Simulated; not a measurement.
The parent structure is Be$_{2}$C (space group Fm-3m, No. 225; a = 4.328 Å).

(Cell as relaxed with PBE.)

Levels (PAW): PBE (420 eV, no spin-orbit coupling); PBEsol (420 eV, scalar-relativistic without spin-orbit coupling).

Each level relaxes its own structure.

```tsv
base	PBE	PBEsol
volume per atom	6.76 Å³	6.68 Å³
lattice parameter a	8.179 bohr	8.146 bohr
band gap	1.17 eV	1.08 eV
```

Now apply this change: a hydrostatic pressure of 0.7 GPa.

```tsv
quantity	PBE	PBEsol
shift of the gap caused by the change	0.00 eV	0.00 eV
band gap	1.17 eV	1.08 eV
gap character	indirect, Γ → X	indirect, Γ → X
lattice parameter a	8.170 bohr	8.137 bohr
```

PBE's band gap lies 0.09 eV above PBEsol's; PBE's lattice parameter a lies 0.033 bohr above PBEsol's (0.4 %); the two agree on the shift of the gap caused by the change and gap character. Neither level is exact; PBEsol is the comparison here, not a measurement.

Load acts through the strain it causes; cell and atoms are relaxed under it. Gaps are read on the SCF mesh and a high-symmetry path. Whether these cells are dynamically stable was not tested.
